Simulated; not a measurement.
System: cubic perovskite RbCdF₃. Method: r²SCAN (PAW).

Run with plane-wave cutoff 560 eV, 8×8×8 k mesh, Fermi–Dirac smearing 0.01 eV, scalar-relativistic PAW data made under PBE.

Response to compression and expansion:

```csv
V (Å³/atom),P (GPa),direct gap at Γ (eV),smallest gap on the k mesh (eV)
16.183,4.73,6.063,4.017
16.528,2.96,5.909,3.998
16.872,1.39,5.760,3.978
17.216,0.00,5.617,3.955
17.560,-1.25,5.480,3.932
17.905,-2.35,5.348,3.907
18.249,-3.33,5.221,3.881
```

The fundamental gap (3.96 eV at the equilibrium volume, with added k points) lies elsewhere than Γ–Γ.

Note: the relaxation could not lower the start's symmetry, so the cell can be a saddle point above a distorted one.

Spin–orbit coupling is not included.
